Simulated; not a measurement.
A stack in vacuum: GaN-ML (1×1) on ZnO-ML (1×1), started at antiparallel, shifted by (1/3,2/3) (facing N atop O, held by symmetry; ZnO-ML and GaN-ML a predicted or substrate-bound sheet, here free; layers strained to one cell).

Values marked by level come from PBE+D3(BJ) (plane waves to 420 eV, PAW); PBE+D3(BJ) with spin-orbit coupling (plane waves to 420 eV, PAW); HSE06 (plane waves to 420 eV, PAW). Geometries and values that name no level are of the first. Values not marked SOC have no spin–orbit coupling; PBE gaps are too small against experiment. Its k-point mesh 12×12×1, Fermi–Dirac width 0.01 eV. HSE06 ran on meshes of its own (9×9×1); its edges and gaps are taken over the mesh and over extra points off it, mostly where PBE has its edges. A dipole correction is on.

**Question.** Predict its spacing, binding, gap and band alignment.

**Answer.** 
* **gap between facing atomic planes**: 3.59 Å
* **step of the vacuum level across the stack (top less bottom)**: -0.12 eV
* **in-plane strain of GaN-ML against the same sheet relaxed alone**: +2.0 %
* **interaction energy of the frozen layers**: -13.4 meV/Å²
* **interaction energy without the D3 term at this geometry**: +2.3 meV/Å²
* **PBE gap over the mesh and listed points off it**: 1.23 eV, direct
* **valence and conduction edges under the vacuum level of the lower face**: 5.26 and 4.03 eV
* **HSE06 gap at the same geometry**: 2.68 eV
* **PBE+SOC gap at the same geometry**: 1.19 eV
* **valence and conduction offsets, upper less lower, from the shift of the potential inside the sheets**: -0.23 and -0.07 eV
* **pair of offsets from the separate layers' vacuum levels**: -0.18 and -0.03 eV
